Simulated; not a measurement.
Take Sr in the fcc (Cu type) structure (space group Fm-3m, No. 225; a = 6.0289 Å) as the base.

(Cell as relaxed with PBE.)

Levels (PAW): PBE (420 eV, no SOC); PBEsol (420 eV, scalar-relativistic without spin-orbit coupling).

Each level relaxes its own structure.

```
quantity                  PBE  PBEsol
-------------------  --------  ------
volume per atom      54.78 Å³     ___
lattice parameter a   6.029 Å     ___
band gap                 zero     ___
```

Question: What does PBEsol give?

Answer: 
- volume per atom, PBEsol: 51.93 Å³
- lattice parameter a, PBEsol: 5.923 Å
- band gap, PBEsol: zero

PBE's volume per atom lies 2.85 Å³ above PBEsol's (5.5 %); PBE's lattice parameter a lies 0.106 Å above PBEsol's (1.8 %); the two agree on the band gap. Neither level is exact; PBEsol is the comparison here, not a measurement.

Stability against distortions was not tested.
